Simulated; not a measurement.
Base system: PbTiO₃ (space group P4mm, No. 99).

PbTiO₃ is modelled in the tetragonal space group P4mm (No. 99), Pearson symbol tP5. Lattice parameters: a = 3.842 Å, b = 3.842 Å, c = 4.487 Å, α = 90.00°, β = 90.00°, γ = 90.00°. Ti on 1b is coordinated by 1 O at 1.741 Å and 4 O at 1.976 Å and 1 O at 2.746 Å. Pb on 1a is surrounded by 4 O at 2.477 Å and 4 O at 2.810 Å. O1 on 1b sees 1 Ti at 1.741 Å and 1 Ti at 2.746 Å and 4 Pb at 2.810 Å. O2 on 2c has 2 Ti at 1.976 Å and 2 Pb at 2.477 Å. (Neighbours: up to the widest gap in distance over summed covalent radii, below 1.35, at either atom; cation-cation and far metal-metal contacts left out.)

The values are results of r2SCAN (plane waves to 500 eV, PAW, without spin-orbit coupling), not measurements.

One change was made to it. Results:

```tsv
quantity	base	after
lattice parameter a	3.842 Å	3.570 Å
width of the top valence band	1.61 eV	2.63 eV
```

Task: Which change produced these results?
(A) pressure −2 GPa
(B) pressure 100 GPa
(C) pressure 15 GPa
(D) pressure 30 GPa

Result: B, pressure 100 GPa. For comparison, the lattice parameter a in the other runs: pressure 15 GPa gives 3.838 Å; pressure 30 GPa gives 3.779 Å; pressure −2 GPa gives 3.830 Å.

Spin-orbit coupling, missing from the scalar runs, can matter with Pb. Load acts through the strain it causes; cell and atoms are relaxed under it. No phonon test of stability was made. No other phases were tried under pressure. The final runs are not spin-polarised. Along this pressure series the structure jumps between pressure 30 GPa and pressure 50 GPa; cells beyond that are another form of it.

The program is a first-principles code.
